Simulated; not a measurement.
Cell of Mg-slab on PtSe2 (a run towards one local minimum of the spacing) (PtSe2 octahedral (1T); layers strained to one cell), atoms relaxed in a fixed cell:

```yaml
crystal:
  lattice:
    - [6.42025, 0.00000, 0.00000]
    - [-3.21013, 5.56010, 0.00000]
    - [0.00000, 0.00000, 31.20000]
  atoms:
    - { symbol: Se, position: [0.33399, 0.99812, 0.30035] }
    - { symbol: Se, position: [0.66413, 0.66601, 0.30035] }
    - { symbol: Se, position: [0.00188, 0.33587, 0.30035] }
    - { symbol: Pt, position: [0.00000, 0.00000, 0.34249] }
    - { symbol: Pt, position: [0.33333, 0.66667, 0.34384] }
    - { symbol: Pt, position: [0.66667, 0.33333, 0.34278] }
    - { symbol: Se, position: [0.33185, 0.32746, 0.38735] }
    - { symbol: Se, position: [0.67254, 0.00440, 0.38735] }
    - { symbol: Se, position: [0.99560, 0.66815, 0.38735] }
    - { symbol: Mg, position: [0.33333, 0.66667, 0.45229] }
    - { symbol: Mg, position: [0.33113, 0.15431, 0.46372] }
    - { symbol: Mg, position: [0.82317, 0.66887, 0.46372] }
    - { symbol: Mg, position: [0.84569, 0.17683, 0.46372] }
    - { symbol: Mg, position: [0.49455, 0.50007, 0.54041] }
    - { symbol: Mg, position: [0.49993, 0.99448, 0.54041] }
    - { symbol: Mg, position: [0.00552, 0.50545, 0.54041] }
    - { symbol: Mg, position: [0.00000, 0.00000, 0.54143] }
    - { symbol: Mg, position: [0.33333, 0.66667, 0.62035] }
    - { symbol: Mg, position: [0.33333, 0.16667, 0.62043] }
    - { symbol: Mg, position: [0.83333, 0.66667, 0.62043] }
    - { symbol: Mg, position: [0.83333, 0.16667, 0.62043] }
    - { symbol: Mg, position: [0.50000, 0.50000, 0.70221] }
    - { symbol: Mg, position: [0.50000, 0.00000, 0.70221] }
    - { symbol: Mg, position: [0.00000, 0.50000, 0.70221] }
    - { symbol: Mg, position: [0.00000, 0.00000, 0.70283] }
```

Method: PBE+D3(BJ) (plane waves to 420 eV, PAW). No spin–orbit coupling. Its k-point mesh 6×6×1, Fermi–Dirac width 0.05 eV. A dipole correction is on.

Problem. Give the plane-averaged electrostatic potential energy of an electron along the normal (the smooth PAW potential), about its mean over the cell, from 5 Å under the lowest atom to 5 Å over the highest.

Solution. 
```
z (Å) | V (eV)
    4.478 | ############################## 4.83
    4.622 | ############################## 4.83
    4.911 | ############################## 4.83
    5.056 | ############################## 4.83
    5.200 | ############################## 4.83
    5.489 | ############################## 4.82
    5.633 | ############################## 4.82
    5.778 | ############################## 4.82
    5.922 | ############################## 4.82
    6.211 | ############################## 4.82
    6.356 | ############################## 4.82
    6.500 | ############################## 4.81
    6.789 | ############################## 4.80
    6.933 | ############################## 4.79
    7.078 | ############################## 4.77
    7.367 | ############################## 4.69
    7.511 | ############################## 4.63
    7.656 | ############################## 4.53
    7.800 | ############################# 4.37
    8.089 | ############################ 3.79
    8.233 | ########################### 3.25
    8.378 | ########################## 2.37
    8.667 | ##################### -0.64
    8.811 | ################### -1.89
    8.956 | ################## -2.67
    9.244 | ################ -3.57
    9.389 | ############### -3.93
    9.533 | ############### -4.36
    9.678 | ############## -4.96
    9.967 | ######### -7.59
   10.111 | ####### -9.23
   10.256 | #### -10.60
   10.544 | # -12.84
   10.689 |  -13.24
   10.833 |  -12.94
   11.122 | #### -10.59
   11.267 | ####### -9.19
   11.411 | ######### -7.72
   11.556 | ############ -6.25
   11.844 | ############## -4.58
   11.989 | ############### -4.20
   12.133 | ############### -3.93
   12.422 | ################ -3.46
   12.567 | ################# -3.07
   12.711 | ################## -2.39
   13.000 | ###################### -0.23
   13.144 | ###################### 0.27
   13.289 | ###################### 0.11
   13.578 | ################### -1.66
   13.722 | ################# -3.21
   13.867 | ############# -5.20
   14.011 | ########## -7.46
   14.300 | #### -10.82
   14.444 | #### -10.91
   14.589 | ###### -9.78
   14.878 | ############# -5.29
   15.022 | ################# -3.02
   15.167 | #################### -1.31
   15.456 | ####################### 0.39
   15.600 | ####################### 0.64
   15.744 | ####################### 0.53
   15.889 | ###################### 0.04
   16.178 | ################## -2.11
   16.322 | ############### -4.14
   16.467 | ########### -6.75
   16.756 | #### -11.10
   16.900 | ### -11.51
   17.044 | ##### -10.43
   17.333 | ############# -5.49
   17.478 | ################# -3.07
   17.622 | #################### -1.35
   17.767 | ###################### -0.27
   18.056 | ####################### 0.71
   18.200 | ####################### 0.66
   18.344 | ###################### 0.25
   18.633 | ################### -1.70
   18.778 | ################ -3.57
   18.922 | ############ -6.10
   19.211 | #### -10.78
   19.356 | ### -11.54
   19.500 | #### -10.79
   19.789 | ############ -6.11
   19.933 | ################ -3.57
   20.078 | ################### -1.67
   20.222 | ##################### -0.45
   20.511 | ####################### 0.80
   20.656 | ######################## 0.91
   20.800 | ####################### 0.68
   21.089 | ##################### -0.79
   21.233 | ################## -2.19
   21.378 | ############### -4.30
   21.667 | ###### -9.52
   21.811 | ### -11.24
   21.956 | ### -11.59
   22.100 | ##### -10.46
   22.389 | ############# -5.53
   22.533 | ################# -3.14
   22.678 | #################### -1.41
   22.967 | ####################### 0.72
   23.111 | ######################## 1.48
   23.256 | ######################### 2.06
   23.544 | ########################### 2.84
   23.689 | ########################### 3.09
   23.833 | ########################### 3.28
   23.978 | ############################ 3.41
   24.267 | ############################ 3.59
   24.411 | ############################ 3.64
   24.556 | ############################ 3.68
   24.844 | ############################ 3.73
   24.989 | ############################ 3.74
   25.133 | ############################ 3.75
   25.422 | ############################ 3.76
   25.567 | ############################ 3.77
   25.711 | ############################ 3.77
   25.856 | ############################ 3.77
   26.144 | ############################ 3.77
   26.289 | ############################ 3.77
   26.433 | ############################ 3.78
   26.722 | ############################ 3.78
   26.867 | ############################ 3.78
```
